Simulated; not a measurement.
**Effect of Ru on a B site, symmetric start on BAs**

Start from a 24-atom supercell of BAs in the zinc blende structure (space group F-43m, No. 216; a = 4.768 Å) at its relaxed geometry.

Perturbation: one B atom is replaced by Ru, atoms relaxed at fixed cell.

Level of theory: PBEsol, spin-orbit coupling left out, earlier PAW set. k-mesh 4×3×4 (Γ-centred); smearing 0.01 eV (Fermi–Dirac).

```tsv
quantity	base	changed	shift
pressure	0.0 GPa	6.1 GPa	+6.1 GPa
gap of the supercell	1.17 eV	zero	–
energy gained by relaxation	–	2.34 eV	–
largest displacement of a host atom from its site in the perfect cell	–	0.20 Å	–
```

Cost of the whole job for the changed cell (relaxation, final SCF and bands): very roughly 9 core-minutes.

The magnetic state is the one reached from the starting moments; the real material's order can differ, and small cells can't hold many antiferromagnetic ones. In so small a cell the defect repeats every few ångströms: this is an ordered compound, not a dilute defect. A case with no gap was solved on a k-mesh chosen for an insulator, which is coarse for it. The defect started on the symmetric site and kept its symmetry, so it may sit on a saddle. Seeded moments were not kept for Ru on a B site. The defect cell is spin-polarised and ends with 0.2 μB, a fractional moment that hangs on the mesh and smearing.
